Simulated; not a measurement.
Starting structure for a constructed model of the (111)B surface of 3C silicon carbide, C-terminated, 2x2 Si adatom at H3 (bottom of the slab: 4 H on 4 bottom sites).

```
CELL_PARAMETERS angstrom
      6.19426     0.00000     0.00000
     -3.09713     5.36438     0.00000
      0.00000     0.00000    27.00000
ATOMIC_POSITIONS crystal
  Si 0.33333 0.16667 0.35865
  Si 0.83333 0.16667 0.35865
  Si 0.33333 0.66667 0.35865
  Si 0.83333 0.66667 0.35865
  C  0.16667 0.33333 0.38206
  C  0.66667 0.33333 0.38206
  C  0.16667 0.83333 0.38206
  C  0.66667 0.83333 0.38206
  Si 0.16667 0.33333 0.45231
  Si 0.66667 0.33333 0.45231
  Si 0.16667 0.83333 0.45231
  Si 0.66667 0.83333 0.45231
  C  0.00000 0.00000 0.47572
  C  0.50000 0.00000 0.47572
  C  0.00000 0.50000 0.47572
  C  0.50000 0.50000 0.47572
  Si 0.00000 0.00000 0.54597
  Si 0.50000 0.00000 0.54597
  Si 0.00000 0.50000 0.54597
  Si 0.50000 0.50000 0.54597
  C  0.33333 0.16667 0.56938
  C  0.83333 0.16667 0.56938
  C  0.33333 0.66667 0.56938
  C  0.83333 0.66667 0.56938
  Si 0.33333 0.16667 0.63963
  Si 0.83333 0.16667 0.63963
  Si 0.33333 0.66667 0.63963
  Si 0.83333 0.66667 0.63963
  C  0.16667 0.33333 0.66304
  C  0.66667 0.33333 0.66304
  C  0.16667 0.83333 0.66304
  C  0.66667 0.83333 0.66304
  H  0.33333 0.16667 0.30383
  H  0.83333 0.16667 0.30383
  H  0.33333 0.66667 0.30383
  H  0.83333 0.66667 0.30383
  Si 0.00000 0.50000 0.69617
```

Computed with PBE (plane waves to 420 eV, PAW).

Set-up: 37 atoms, 10.6 Å thick at the start with caps and adatoms (thin: gaps and levels are the slab's own); mesh 5x5x1; 0.025 eV smearing; dipole correction on; 8 atoms held, the rest relaxed; symmetry of the start imposed; no spin, no spin-orbit, no U. Held atoms (counted from 1): 1, 2, 3, 4, 5, 6, 7, 8.

Task: Which atoms move most when this structure relaxes, how far, and what energy is gained?

Result: the energy falls by 1.63 eV. In PBE it is, or lies within 0.01 eV a 1x1 cell of, the lowest of the 3 structures of its composition computed so far; subsurface sites and larger cells were not tried. Moves over a fifth of the largest (Å, atoms counted from 1):

```tsv
atom	Δx	Δy	Δz
Si25	0.00	0.00	0.26
C21	0.00	0.00	0.13
Si26	0.00	-0.11	-0.07
Si27	0.10	0.06	-0.07
Si28	-0.10	0.06	-0.07
C29	-0.09	0.05	0.01
C30	0.09	0.05	0.01
C31	0.00	-0.10	0.01
C32	0.00	0.00	-0.08
C22	0.00	0.01	-0.05
C23	-0.01	-0.01	-0.05
C24	0.01	-0.01	-0.05
```

Path of the relaxation:

```tsv
step	E − E_final (eV)
1	1.633
2	0.216
3	0.019
4	0.002
5	0.000
6	0.000
7	0.000
```
